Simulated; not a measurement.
The starting structures come from a database of crystals and need not be the phases stable at ambient conditions.

Here is the system:

```
CELL_PARAMETERS angstrom
      3.88603     0.00000     0.00000
      1.94301     6.52792     0.00000
      1.94302     0.57833     3.31534
ATOMIC_POSITIONS crystal
  Ga 0.43537 0.69389 0.43537
  Ga 0.56463 0.30611 0.56463
  P  0.05739 0.82784 0.05739
  P  0.94261 0.17216 0.94261
```

Space group of this cell: R-3m. The cell is taken as given; by r2SCAN its mean pressure is -2.3 GPa.

Method: r2SCAN (plane waves, PAW).

The current runs along the normal of the first two printed vectors; no spin-orbit coupling. Scaled by the factor s: all lengths (ions clamped). Meshes 10×10×10 and 8×6 across the current in all rows.

| s | mean pressure (GPa) | slowest mid-gap decay constant κ (1/Å) |
|---|---|---|
| 0.98 | 2.6 | ? |
| 1.00 | -2.3 | 0.102 |
| 1.02 | -6.0 | 0.087 |

Take the slope of the slowest mid-gap decay constant κ against ln s from the two given rows, extrapolate to s = 0.98, and say what the run there gives.

Slope = (0.087 − 0.102) / ln 1.02 = -0.757 1/Å. The line gives 0.102 + (-0.757) × ln 0.98 = 0.117 1/Å. The run gives 0.112 1/Å, 0.005 1/Å under the line, 35 % of the predicted step.
